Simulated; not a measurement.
The reference is BaTe in the rock salt structure (space group Fm-3m, No. 225; a = 6.941 Å). Axes: x, y, z lie along the cube axes.

Structures relaxed with PBEsol/PAW, no SOC.

Base:

Simulated powder pattern, Mo Kα, λ = 0.71073 Å (kinematic, ideal powder, no thermal factors, no anomalous dispersion; the 14 strongest lines at most, above 2 %, up to 2θ = 40°):

| 2θ (°) | I/Imax (%) | hkl |
|---|---|---|
| 11.75 | 100 | (200) |
| 16.65 | 83 | (220) |
| 20.43 | 32 | (222) |
| 23.63 | 16 | (400) |
| 26.47 | 45 | (420) |
| 29.05 | 34 | (422) |
| 33.67 | 11 | (440) |
| 35.78 | 22 | (442) |
| 37.78 | 15 | (620) |
| 39.70 | 12 | (622) |

Perturbation: the cell is compressed by 1.00 % along z with no lateral relaxation, atoms relaxed at fixed cell.

After the change:

Simulated powder pattern, Mo Kα, λ = 0.71073 Å (kinematic, ideal powder, no thermal factors, no anomalous dispersion; the 14 strongest lines at most, above 2 %, up to 2θ = 40°):

| 2θ (°) | I/Imax (%) | hkl |
|---|---|---|
| 11.75 | 100 | (200) |
| 11.87 | 49 | (002) |
| 16.65 | 41 | (220) |
| 16.74 | 82 | (202) |
| 20.50 | 47 | (222) |
| 23.63 | 16 | (400) |
| 26.47 | 23 | (420) |
| 26.53 | 22 | (402) |
| 26.69 | 22 | (204) |
| 29.10 | 34 | (422) |
| 29.25 | 17 | (224) |
| 33.84 | 11 | (404) |
| 35.94 | 17 | (424) |
| 39.74 | 12 | (622) |

The indices refer to the base's conventional cell; one index is shown for lines that coincide. The space group is now I4/mmm (No. 139).

The cells carry an imposed strain or load. Whether these cells are dynamically stable was not tested.
